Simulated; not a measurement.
The reference is TiO$_{2}$ in the rutile structure (space group P4_2/mnm, No. 136).

```
CELL_PARAMETERS angstrom
      4.59120     0.00000     0.00000
      0.00000     4.59120     0.00000
      0.00000     0.00000     2.93905
ATOMIC_POSITIONS crystal
  Ti 0.00000 0.00000 0.00000
  Ti 0.50000 0.50000 0.50000
  O  0.30444 0.30444 0.00000
  O  0.80444 0.19556 0.50000
  O  0.19556 0.80444 0.50000
  O  0.69556 0.69556 0.00000
```

Cartesian axes are those of the cell as printed.

The values are results of PBEsol (PAW; 420 eV plane waves; without spin-orbit coupling), not measurements.

One thing is altered: uniaxial strain ε_zz = +0.60 %, all other strain components held at zero; the atoms relax in the strained cell.

**Question.** Predict the stress tensor and what it implies for the stiffness.

**Answer.** Stress of the strained cell less that of the base (GPa, compression positive):
```
  -0.96    0.00    0.00
   0.00   -0.96    0.00
   0.00    0.00   -2.95
```

Then −Δσ_ii/ε with ε = 0.0060 gives relaxed-ion elastic constants: C33 ≈ 491 GPa, C13 ≈ 160 GPa and C23 ≈ 160 GPa.

No phonon test of stability was made. The final runs are not spin-polarised.
